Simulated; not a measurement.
Structure of amorphous germanium telluride (Ge24Te24) (periodic cell):

```
GeTe
1.0
   11.03839     0.00000     0.00000
    0.00000    11.03839     0.00000
    0.00000     0.00000    11.03839
Ge Te
24 24
Cartesian
  7.26669   5.60665   5.59285
  2.04088  10.97370   5.55574
 10.95599   4.80606   1.63409
  2.26285   0.56456  10.65530
 10.82395   3.85828   8.07291
  0.49418   8.51523   8.98605
  4.84839  10.26483   1.36170
  4.07771  10.15299   7.08799
 10.39184   3.22847   3.67988
  4.41416   4.73211   7.86635
  2.72627   6.59263   0.04941
  8.28170   0.35237  10.71065
  2.29332   6.55988   5.50379
 10.31891   7.53657   3.78088
  8.86342   9.71921   6.81614
  6.16195   8.09316   9.36977
  7.95592   2.27328   7.23441
  3.88654   3.11351   2.31793
  8.06469   0.25735   3.45368
  1.32694   1.82781   7.21445
  7.65091   2.90183   2.88592
  4.72298   5.39493   3.56072
  7.78223   4.85216   8.81597
  2.67188   1.00382   3.21436
  7.88562   8.66433   4.45520
 10.86373   0.21964   9.10422
  9.76833   1.11650   5.45541
  3.54909   7.56430   2.49150
  3.22570   9.19381   9.56810
  1.81280   5.73832   8.23761
 10.01483   5.24178   5.55605
  5.97120   2.00834   0.78668
  2.03949   3.29727   4.77908
 10.27975   0.74816   1.78138
  4.93546  10.79916   4.10168
  4.70695   7.52982   6.43822
  8.75486   7.44294   8.44115
  3.69718   1.96254   8.56835
 11.03317   7.39493   0.54402
  7.20723   8.98771   0.76823
  7.38311   5.62280   2.64224
  0.62203   8.74897   6.06639
  5.49106   5.50822  10.32005
  2.17141   3.86398   0.41444
  1.17730   9.70265   2.03670
  9.43976   3.54653  10.76154
  6.17342   2.99769   5.30052
  6.68505  10.94082   7.98591
```

The numbers are results of PBE-D3(BJ), scalar-relativistic without spin-orbit coupling, PAW (unnamed code default set, large-core Te) (plane waves to 420 eV), not measurements. Neutral PBE cell, which sets geometry, pressure and energy: sampling: a 2×2×2 Γ-centred mesh; Fermi-Dirac width 0.05 eV; no spin polarisation.

It comes from a melt-quench run on a machine-learned potential (CHGNet), relaxed afterwards by DFT. The hot cell started wider than the set density and was brought back towards it in steps. It is the lowest in DFT energy of 4 quenches. It is a model cell: composition and starting density were chosen by hand, and all elements were melted together. The geometry includes D3(BJ) dispersion. Its density started from a set value of 5.60 and ended at 5.93 g/cm³. The quench (nominally 42 K/ps over its main leg) was far faster than any real one, so the model tends to hold more defects than a real film. One small periodic cell is one sample of the glass; other quenches scatter about these values. The volume was free in the relaxation, at fixed shape.

**Question.** Give the pressure, the energy against reference phases and the spacing of the highest filled and lowest empty levels.

**Answer.** 
| Item | Result |
|---|---|
| Pressure on a 2×2×2 Γ-centred mesh | 0.22 GPa |
| Largest force and stress component on that mesh (the relaxation ran on one k-point at (1/4, 1/4, 1/4)) | 0.31 eV/Å and 0.6 GPa |
| Energy relative to rhombohedral GeTe (lowest mix at this level among the phases computed, not always the ambient ones) | 16.2 kJ/mol of atoms |
| Gap on a 2×2×2 Γ-centred mesh (PBE) | within the smearing (under twice its width) |

**Question.** At PBE and the zone centre, how localised are the states just below and above the Fermi level (participation number: the atoms over which a state spreads)?

**Answer.** The highest filled state is spread over 28.9 atoms' worth, largest on Te39, with weights by element (charge in smoothed Voronoi cells) Te 0.60, Ge 0.40. The lowest empty state is spread over 36.3 atoms' worth, largest on Ge2, with weights by element (charge in smoothed Voronoi cells) Te 0.51, Ge 0.49.

At the zone centre alone these two states lie 0.26 eV apart; the spacing closes only over the 2×2×2 mesh, where levels at the Fermi energy are partly filled. A closed spacing in one fast-quenched cell at PBE doesn't show the material to be a metal.

Bonds are counted up to Ge-Ge 2.85 Å, Ge-Te 3.16 Å, Te-Te 3.31 Å.
